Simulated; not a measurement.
A computed series for AlP: response to strain

The parent structure is AlP in the zinc blende structure (space group F-43m, No. 216).

```
CELL_PARAMETERS angstrom
      0.00000     2.73931     2.73931
      2.73931     0.00000     2.73931
      2.73931     2.73931     0.00000
ATOMIC_POSITIONS crystal
  P  0.25000 0.25000 0.25000
  Al 0.00000 0.00000 0.00000
```

Cartesian axes are those of the cell as printed.

Strains are applied to the cell and any free atomic positions relax; under biaxial strain the out-of-plane vector relaxes too; under stress the whole cell relaxes.

Level of theory: r2SCAN (PAW, spin-orbit coupling left out).

Notes on the quantities. pressure: mean of the normal stresses, compression positive.

```json
[
 {"change": "base", "smallest direct gap": "3.91 eV", "band gap": "1.93 eV", "volume per atom": "20.56 Å³", "pressure": "0.00 GPa", "electron mass": "0.76 mₑ along k, 0.25 mₑ across (at X)"},
 {"change": "biaxial strain +0.44 %, plane normal [001], relaxed out of plane", "smallest direct gap": "?", "band gap": "1.87 eV", "volume per atom": "20.65 Å³", "pressure": "-0.40 GPa", "electron mass": "0.76 mₑ along k, 0.25 mₑ across (at X)"},
 {"change": "biaxial strain +2.49 %, plane normal [001], relaxed out of plane", "smallest direct gap": "3.52 eV", "band gap": "1.65 eV", "volume per atom": "21.05 Å³", "pressure": "-2.14 GPa", "electron mass": "0.81 mₑ along k, 0.27 mₑ across (at X)"},
 {"change": "biaxial strain +3.10 %, plane normal [001], relaxed out of plane", "smallest direct gap": "3.43 eV", "band gap": "1.59 eV", "volume per atom": "21.16 Å³", "pressure": "-2.62 GPa", "electron mass": "0.85 mₑ along k, 0.27 mₑ across (at X)"},
 {"change": "biaxial strain −0.70 %, plane normal [110], relaxed out of plane", "smallest direct gap": "3.94 eV", "band gap": "1.84 eV", "volume per atom": "20.36 Å³", "pressure": "?", "electron mass": "–"},
 {"change": "biaxial strain +0.40 %, plane normal [110], relaxed out of plane", "smallest direct gap": "3.82 eV", "band gap": "1.90 eV", "volume per atom": "20.67 Å³", "pressure": "-0.51 GPa", "electron mass": "0.76 mₑ along k, 0.25 mₑ across (at T)"},
 {"change": "uniaxial strain ε_xx = −0.62 %", "smallest direct gap": "3.94 eV", "band gap": "1.87 eV", "volume per atom": "20.43 Å³", "pressure": "0.57 GPa", "electron mass": "0.75 mₑ along k, 0.25 mₑ across (at X)"},
 {"change": "uniaxial strain ε_yy = +5.44 %", "smallest direct gap": "3.30 eV", "band gap": "1.83 eV", "volume per atom": "21.67 Å³", "pressure": "-4.38 GPa", "electron mass": "0.82 mₑ along k, 0.26 mₑ across (at X)"},
 {"change": "uniaxial stress, 1 GPa compression along x", "smallest direct gap": "3.89 eV", "band gap": "1.82 eV", "volume per atom": "20.48 Å³", "pressure": "–", "electron mass": "0.76 mₑ along k, 0.25 mₑ across (at X)"},
 {"change": "uniaxial stress, 8 GPa compression along x", "smallest direct gap": "3.05 eV", "band gap": "0.90 eV", "volume per atom": "19.73 Å³", "pressure": "–", "electron mass": "–"}
]
```

**Question.** What belongs in the blanks?

**Answer.** 
- biaxial strain +0.44 %, plane normal [001], relaxed out of plane, smallest direct gap: 3.84 eV
- biaxial strain −0.70 %, plane normal [110], relaxed out of plane, pressure: 0.89 GPa

A biaxial case was relaxed in a doubled cell and then solved in the primitive one. Masses are band curvatures over ±0.01 Å⁻¹ around the edge. Along k means along the line from Γ to the band edge. Stability under load was not tested beyond the relaxation.
